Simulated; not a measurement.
## Response to strain in CsSnI3

Start from CsSnI3 in the cubic perovskite structure (space group Pm-3m, No. 221; a = 6.2713 Å). Axes: x, y, z lie along the cube axes.

Strains are applied to the cell and any free atomic positions relax; under biaxial strain the out-of-plane vector relaxes too; under stress the whole cell relaxes.

All numbers come from PBE/PAW, no spin-orbit coupling.

Notes on the quantities. energy relative to the base: free energy F.

```csv
case,energy relative to the base,volume per atom,band gap
base,0 meV/atom,49.33 Å³,0.45 eV
"biaxial strain +1.51 %, plane normal [001], relaxed out of plane",+1.8 meV/atom,50.76 Å³,0.53 eV
uniaxial strain ε_xx = +5.48 %,+12 meV/atom,52.03 Å³,0.45 eV
uniaxial strain ε_yy = +2.74 %,+2.9 meV/atom,50.68 Å³,0.45 eV
tensor shear ε_xy = −1.29 %,+0.5 meV/atom,49.32 Å³,0.43 eV
"uniaxial stress, 5 GPa compression along z",+58 meV/atom,46.47 Å³,zero
"uniaxial stress, 5 GPa compression along x",+58 meV/atom,46.47 Å³,zero
"uniaxial stress, 8 GPa compression along z",+126 meV/atom,45.36 Å³,zero
```

A case with no gap was solved on a k-mesh chosen for an insulator, which is coarse for it. Spin-orbit coupling, missing from the scalar runs, can matter with I. Beyond what the load breaks, stability against distortions was not tested. The final runs are not spin-polarised. Many cubic perovskites are stable only at high temperature; tilts and polar distortions were not tested. A zero or small gap of CsSnI3 under uniaxial stress, 5 GPa compression along z, CsSnI3 under uniaxial stress, 5 GPa compression along x and CsSnI3 under uniaxial stress, 8 GPa compression along z can be the functional's error rather than a property of the material.
